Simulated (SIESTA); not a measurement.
A self-consistent single point of CoF2 (P4_2/mnm, 6 atoms in the cell) with SIESTA.

Computed with GGA PBEsol, numerical atomic orbitals TZP, PseudoDojo PBEsol standard norm-conserving potentials (rewritten from UPF to PSML) run with SIESTA 5.4.2.

The change in words: lattice scaled by 0.98. Reference geometry:
```
CoF2
1.0
    4.73500     0.00000     0.00000
    0.00000     4.73500     0.00000
    0.00000     0.00000     3.26218
Co F
2 4
Direct
  0.00000   0.00000   0.00000
  0.50000   0.50000   0.50000
  0.30434   0.30434   0.00000
  0.69566   0.69566   0.00000
  0.19566   0.80434   0.50000
  0.80434   0.19566   0.50000
```
Moments meant for the start (each program seeds them in its own way; μB, in the order of the atoms Co Co F F F F): 3.0 3.0 0.0 0.0 0.0 0.0.

Reference input (self-consistent single point, DFT, GGA PBEsol, numerical atomic orbitals TZP, PseudoDojo PBEsol standard norm-conserving potentials (rewritten from UPF to PSML)): XC.functional = GGA; XC.authors = PBEsol; potentials = PseudoDojo PBEsol standard; PAO.BasisSize = TZP; PAO.EnergyShift = 0.01 Ry; MeshCutoff = 400 Ry; kgrid.MonkhorstPack = 5 5 7; OccupationFunction = FD; ElectronicTemperature = 20 meV; Spin = polarized; DM.InitSpin = [1 +3.00, 2 +3.00, 3 +0.00, 4 +0.00, 5 +0.00, 6 +0.00]; MaxSCFIterations = 150. This run's input differs from it in these lines:

```diff
@@ -10,3 +10,3 @@
 %endblock ChemicalSpeciesLabel
-LatticeConstant              4.734997 Ang
+LatticeConstant              4.640297 Ang
 %block LatticeVectors
@@ -14,3 +14,3 @@
      0.000000000    1.000000000    0.000000000
-     0.000000000    0.000000000    0.688951440
+     0.000000000    0.000000000    0.688951375
 %endblock LatticeVectors
```

The program printed (abridged):

```
        iscf     Eharris(eV)        E_KS(eV)     FreeEng(eV)     dDmax    Ef(eV) dHmax(eV)
   scf:    1   -10981.499275   -10980.240539   -10980.258902  0.554553 -0.782731 12.993357
     spin moment: {S} , |S| = {        0.0        0.0    6.18815 }     6.18815
   scf:    2   -10987.635292   -10984.228376   -10984.245056  0.104176 -1.641075  8.585959
     spin moment: {S} , |S| = {        0.0        0.0    6.01143 }     6.01143
   scf:    3   -10988.146430   -10986.856655   -10986.870203  0.173347 -3.346310  1.734032
     spin moment: {S} , |S| = {        0.0        0.0    6.00000 }     6.00000
   [... lines left out ...]
     spin moment: {S} , |S| = {        0.0        0.0    6.00000 }     6.00000
   scf:   19   -10987.016989   -10987.016807   -10987.019646  0.003995 -3.941491  0.001200
     spin moment: {S} , |S| = {        0.0        0.0    6.00000 }     6.00000
   scf:   20   -10987.016796   -10987.016802   -10987.019647  0.000187 -3.941582  0.000760
     spin moment: {S} , |S| = {        0.0        0.0    6.00000 }     6.00000
   scf:   21   -10987.016807   -10987.016804   -10987.019647  0.000070 -3.941618  0.000633
     spin moment: {S} , |S| = {        0.0        0.0    6.00000 }     6.00000
SCF Convergence by DM+H criterion
max |DM_out - DM_in|         :     0.0000704586
max |H_out - H_in|      (eV) :     0.0006330471
SCF cycle converged after 21 iterations

Using DM_out to compute the final energy and forces

siesta: E_KS(eV) =           -10987.0168

siesta: E_KS - E_eggbox =    -10987.0168

siesta: Atomic forces (eV/Ang):
     1   -0.000000   -0.000000   -0.000000
     2    0.000000   -0.000000   -0.000000
     3   -0.026138   -0.026138    0.000000
     4    0.026138    0.026138   -0.000000
     5    0.026146   -0.026146    0.000000
     6   -0.026146    0.026146    0.000000
   Tot   -0.000000   -0.000000   -0.000000
   Max    0.026146
   Res    0.017428    sqrt( Sum f_i^2 / 3N )
   Max    0.026146    constrained

   [... lines left out ...]
siesta: FreeEng =    -10987.019647
siesta: Cell volume =         68.837629 Ang**3
siesta:         -79.75058642        -79.34119939  kBar
   [... lines left out ...]

mulliken: Qtot =       28.000

Mulliken Atomic Populations:
Atom #   charge [q] valence [e]      Sz [e]  Species
     1     0.502777   16.497223    2.748798  Co
     2     0.502779   16.497221    2.748800  Co
     3    -0.251389    7.251389    0.125601  F
     4    -0.251389    7.251389    0.125601  F
     5    -0.251389    7.251389    0.125601  F
     6    -0.251389    7.251389    0.125601  F
 Total     0.000000                6.000000
```

The run converged in 21 iterations. Against the reference run the free energy falls by 48.8 meV/atom, the pressure goes from -13.55 to -7.98 GPa, the forces on the F atoms reverse direction at nearly the same size (largest 0.034, then 0.037 eV/Å) and the size of the net moment stays at 1.00 μB/atom.

The starting cell comes from a database of computed structures (which also holds hypothetical and non-ambient phases and stackings), without a prior relaxation at this level. Its lattice was rescaled by a random factor within 2.5 % of one. For this run, on top of that: lattice scaled by 0.98. Both runs are ferromagnetic, as set at the start, whereas rutile CoF2 is an antiferromagnet at low temperature; that order was not run here. Values carry the incompleteness of an atom-centred basis, whose superposition error tends to shrink the equilibrium cell, so part of the negative pressure and of the energy gained on compression may come from it. With a pressure of about -8 GPa the cell is away from its equilibrium volume at this level.

Cost on one core of a shared machine: roughly 2 min.
